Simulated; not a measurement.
KNbO3, pressure series

The reference is KNbO3 (space group P4mm, No. 99).

```xyz
5
Lattice="3.9695 0.0000 0.0000 0.0000 3.9695 0.0000 0.0000 0.0000 4.0668" Properties=species:S:1:pos:R:3 pbc="T T T"
Nb     1.9847     1.9847     1.8240
K      0.0000     0.0000     3.7970
O      1.9847     1.9847     3.6836
O      1.9847     0.0000     1.6633
O      0.0000     1.9847     1.6633
```

Cell and atoms are relaxed at each pressure.

All numbers come from PBEsol (plane waves to 420 eV, PAW, spin-orbit coupling left out).

```json
[
 {"case": "base", "c/a ratio": "1.025", "lattice parameter a": "3.969 Å", "band gap": "1.57 eV"},
 {"case": "pressure −2 GPa", "c/a ratio": "1.035", "lattice parameter a": "3.979 Å", "band gap": "1.56 eV"},
 {"case": "pressure 0.3 GPa", "c/a ratio": "1.023", "lattice parameter a": "3.968 Å", "band gap": "1.57 eV"},
 {"case": "pressure 0.7 GPa", "c/a ratio": "1.022", "lattice parameter a": "3.966 Å", "band gap": "1.57 eV"},
 {"case": "pressure 1.5 GPa", "c/a ratio": "1.019", "lattice parameter a": "3.962 Å", "band gap": "1.58 eV"},
 {"case": "pressure 3 GPa", "c/a ratio": "1.016", "lattice parameter a": "3.954 Å", "band gap": "1.58 eV"},
 {"case": "pressure 5 GPa", "c/a ratio": "1.012", "lattice parameter a": "3.943 Å", "band gap": "1.60 eV"},
 {"case": "pressure 7.5 GPa", "c/a ratio": "1.009", "lattice parameter a": "3.930 Å", "band gap": "1.62 eV"},
 {"case": "pressure 10 GPa", "c/a ratio": "1.007", "lattice parameter a": "3.917 Å", "band gap": "1.63 eV"}
]
```

Load acts through the strain it causes; cell and atoms are relaxed under it. Stability against distortions was not tested. Competing high-pressure phases were not computed. This is not the structure that KNbO3 has at room temperature and ambient pressure.

The program is an electronic-structure code.
